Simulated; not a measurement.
The starting structures come from a database of crystals and need not be the phases stable at ambient conditions.

Input:

```
CELL_PARAMETERS angstrom
      3.18832     0.00000     0.00000
     -1.59416     2.76117     0.00000
      0.00000     0.00000     5.29007
ATOMIC_POSITIONS crystal
  B  0.66667 0.33333 0.50041
  B  0.33333 0.66667 0.00041
  P  0.66667 0.33333 0.87459
  P  0.33333 0.66667 0.37459
```

Space group of this cell: P6_3mc, wurtzite. The cell is taken as given.

Level of theory: r2SCAN (plane waves, PAW).

The current runs along the normal of the first two printed vectors; no spin-orbit coupling. Scaled by the factor s: the length along the current (ions clamped). Meshes 12×12×6 and 12×12 across the current in all rows.

| s | mean pressure (GPa) | slowest mid-gap decay constant κ (1/Å) |
|---|---|---|
| 0.97 | 6.3 | 0.171 |
| 1.00 | 0.4 | 0.163 |
| 1.03 | -4.2 | ? |

Q: Take the slope of the slowest mid-gap decay constant κ against ln s from the two given rows, extrapolate to s = 1.03, and say what the run there gives.

A: Slope = (0.171 − 0.163) / ln 0.97 = -0.263 1/Å. The line gives 0.163 + (-0.263) × ln 1.03 = 0.155 1/Å. The run gives 0.142 1/Å, 0.013 1/Å under the line, 170 % of the predicted step. The line fails because its two points belong to different states: at s = 1.00 and 1.03 the slowest decay is at the zone centre of the plane across the current, but at s = 0.97 it is at another wavevector, as the zone centre has 0.184 1/Å there.
